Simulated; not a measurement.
Subject: the strain energy of Ti2O3, cell A over cell B. The value is E(A) − E(B), in meV per atom.

A: Ti2O3 (corundum, R-3c), 30 atoms in the cell, strained: lattice held at the given values; metallic (partly filled levels) with PBE; spin state with PBE: run without spin, k-point mesh 7×7×2 on the run's own vectors.
```xyz
30
Lattice="5.0439 0.0000 0.0000 -2.5220 4.3681 0.0000 0.0000 0.0000 14.1229" Properties=species:S:1:pos:R:3 pbc="T T T"
Ti     2.5220     1.4560     2.5176
Ti     2.5220     1.4560     6.8977
Ti     0.0000     2.9121     4.5438
Ti     0.0000     0.0000     4.8715
O      1.5781     2.9121     5.8846
O      3.4658     0.0000     3.5307
O     -0.7891     4.2788     5.8846
O      3.3110     3.0014     3.5307
O     -0.7891     1.5454     5.8846
O      0.7891     1.3667     3.5307
Ti     0.0000     2.9121     7.2253
Ti     0.0000     2.9121    11.6053
Ti     0.0000     0.0000     9.2515
Ti     2.5220     1.4560     9.5791
O      1.5781     0.0000    10.5922
O      0.9438     1.4560     8.2384
O     -0.7891     1.3667    10.5922
O      3.3110     0.0894     8.2384
O      1.7329     3.0014    10.5922
O      3.3110     2.8227     8.2384
Ti     0.0000     0.0000    11.9329
Ti     0.0000     0.0000     2.1900
Ti     2.5220     1.4560    13.9591
Ti     0.0000     2.9121     0.1638
O      4.1001     1.4560     1.1769
O     -1.5781     2.9121    12.9460
O      1.7329     2.8227     1.1769
O      0.7891     1.5454    12.9460
O      1.7329     0.0894     1.1769
O      0.7891     4.2788    12.9460
```

B: Ti2O3 (corundum, R-3c), 30 atoms in the cell, strained: lattice held at the given values; metallic (partly filled levels) with PBE; spin state with PBE: run without spin, k-point mesh 7×7×2 on the run's own vectors.
```yaml
crystal:
  lattice:
    - [5.14381, 0.00000, 0.00000]
    - [-2.57190, 4.45467, 0.00000]
    - [0.00000, 0.00000, 13.57965]
  atoms:
    - { symbol: Ti, position: [0.66667, 0.33333, 0.17950] }
    - { symbol: Ti, position: [0.66667, 0.33333, 0.48717] }
    - { symbol: Ti, position: [0.33333, 0.66667, 0.32050] }
    - { symbol: Ti, position: [0.00000, 0.00000, 0.34616] }
    - { symbol: O, position: [0.64626, 0.66667, 0.41667] }
    - { symbol: O, position: [0.68707, 0.00000, 0.25000] }
    - { symbol: O, position: [0.33333, 0.97960, 0.41667] }
    - { symbol: O, position: [0.00000, 0.68707, 0.25000] }
    - { symbol: O, position: [0.02040, 0.35374, 0.41667] }
    - { symbol: O, position: [0.31293, 0.31293, 0.25000] }
    - { symbol: Ti, position: [0.33333, 0.66667, 0.51283] }
    - { symbol: Ti, position: [0.33333, 0.66667, 0.82050] }
    - { symbol: Ti, position: [0.00000, 0.00000, 0.65384] }
    - { symbol: Ti, position: [0.66667, 0.33333, 0.67950] }
    - { symbol: O, position: [0.31293, 0.00000, 0.75000] }
    - { symbol: O, position: [0.35374, 0.33333, 0.58333] }
    - { symbol: O, position: [0.00000, 0.31293, 0.75000] }
    - { symbol: O, position: [0.66667, 0.02040, 0.58333] }
    - { symbol: O, position: [0.68707, 0.68707, 0.75000] }
    - { symbol: O, position: [0.97960, 0.64626, 0.58333] }
    - { symbol: Ti, position: [0.00000, 0.00000, 0.84616] }
    - { symbol: Ti, position: [0.00000, 0.00000, 0.15384] }
    - { symbol: Ti, position: [0.66667, 0.33333, 0.98717] }
    - { symbol: Ti, position: [0.33333, 0.66667, 0.01283] }
    - { symbol: O, position: [0.97960, 0.33333, 0.08333] }
    - { symbol: O, position: [0.02040, 0.66667, 0.91667] }
    - { symbol: O, position: [0.66667, 0.64626, 0.08333] }
    - { symbol: O, position: [0.33333, 0.35374, 0.91667] }
    - { symbol: O, position: [0.35374, 0.02040, 0.08333] }
    - { symbol: O, position: [0.64626, 0.97960, 0.91667] }
```

All numbers come from an electronic-structure code, plane waves with PAW, its PAW set soft_1, cutoff 420 eV, 500 eV for r2SCAN. The structures are at rest with PBE, within the held lattices; other levels are single points on them. Neutral cells; Fermi-Dirac smearing of at most 0.05 eV in the solids, energies taken to zero width. The lattices are those relaxed with PBE or held as stated, so at other levels the solids can be strained, which adds to the spread. Larger cells are relaxed from a start prepared with the learned potential CHGNet till forces fall under 0.03 eV/Å, which some starts already meet. A dispersion term (D3(BJ), or D4 for r2SCAN) was computed beside these levels and is taken off wherever the name lacks it. Space groups of crystals are read within 0.01 Å. Nuclei at rest; no vibrational terms. No structure search was made; lower ones may exist.

Levels: PBE, PBE+D3(BJ), LDA, PBEsol, RPBE, r2SCAN.

Task: Which lies lower at each level?

Result: too close to call: PBE (-3), PBE+D3(BJ) (-3), RPBE (-2), r2SCAN (2); Ti2O3 (corundum, R-3c) (A): LDA (-7), PBEsol (-5) (values in meV/atom; within 4 meV/atom of zero counts as too close to call). The levels shown span 9 meV/atom, from LDA (-7) to r2SCAN (2).
